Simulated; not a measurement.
Given:

End structure of the (111) surface of Ti3AlC in its 1x1 cell (cut with top plane C, bottom plane C), outermost plane spacing 1.21 Å in the ideal cut (one of several cuts of this face), with 1 C a cell over the bulk's ratio:

```yaml
crystal:
  lattice:
    - [5.91000, 0.00000, 0.00000]
    - [-2.95500, 5.11821, 0.00000]
    - [0.00000, 0.00000, 26.00000]
  atoms:
    - { symbol: C, position: [0.66667, 0.33333, 0.32178] }
    - { symbol: Al, position: [0.33333, 0.66667, 0.36362] }
    - { symbol: Ti, position: [0.33519, 0.16759, 0.35850] }
    - { symbol: Ti, position: [0.83241, 0.16759, 0.35850] }
    - { symbol: Ti, position: [0.83241, 0.66481, 0.35850] }
    - { symbol: C, position: [0.00000, 0.00000, 0.40527] }
    - { symbol: Al, position: [0.66667, 0.33333, 0.45295] }
    - { symbol: Ti, position: [0.66988, 0.83494, 0.45399] }
    - { symbol: Ti, position: [0.16506, 0.83494, 0.45399] }
    - { symbol: Ti, position: [0.16506, 0.33012, 0.45399] }
    - { symbol: C, position: [0.33333, 0.66667, 0.50000] }
    - { symbol: Al, position: [0.00000, 0.00000, 0.54705] }
    - { symbol: Ti, position: [0.99679, 0.49839, 0.54601] }
    - { symbol: Ti, position: [0.50161, 0.49839, 0.54601] }
    - { symbol: Ti, position: [0.50161, 0.00321, 0.54601] }
    - { symbol: C, position: [0.66667, 0.33333, 0.59473] }
    - { symbol: Al, position: [0.33333, 0.66667, 0.63638] }
    - { symbol: Ti, position: [0.33148, 0.16574, 0.64150] }
    - { symbol: Ti, position: [0.83426, 0.16574, 0.64150] }
    - { symbol: Ti, position: [0.83426, 0.66852, 0.64150] }
    - { symbol: C, position: [0.00000, 0.00000, 0.67822] }
```

Set-up: 21 atoms, C5Al4Ti12, 9.7 Å thick at the start (thin: gaps and levels are the slab's own); mesh 8x8x1; 0.1 eV smearing; dipole correction on; all atoms relaxed; symmetry of the start imposed; no spin, no spin-orbit, no U.

### Question
What work function of the top face does PBE give?

### Answer
5.21 eV
